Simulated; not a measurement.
**GaAs (P4/mmm): band-structure transport figures**

Here is the system:

```
GaAs
1.0
    2.68576     0.00000     0.00000
    0.00000     2.68576     0.00000
    0.00000     0.00000     5.34444
Ga As
1 1
Direct
  0.00000   0.00000   0.50000
  0.00000   0.00000   0.00000
```

Level of theory: PBEsol, rigid bands (plane waves, PAW, scalar-relativistic). How the cell was made: cell and atoms relaxed with PBEsol.

```
Item                                                                  Result
------------------------------------  --------------------------------------
density of states at the Fermi level      0.849 states/(eV·cell), both spins
bare Sommerfeld coefficient                        1.00 mJ/(mol of atoms·K²)
Drude plasma energy                           11.6 (x), 11.6 (y), 8.4 (z) eV
root-mean-square Fermi velocity                                    1.4e6 m/s
resistivity times τ                   3.6 (x), 3.6 (y), 6.9 (z) ×10⁻²² Ω·m·s
```

A metal at this level (no band gap); rigid bands, thermally averaged at 300 K, both spins. Spin-orbit coupling is left out. τ is one relaxation time for all states.

GaAs (P4/mmm) is not the form stable at room temperature and pressure; it is a metastable, high-pressure, high- or low-temperature or hypothetical form.
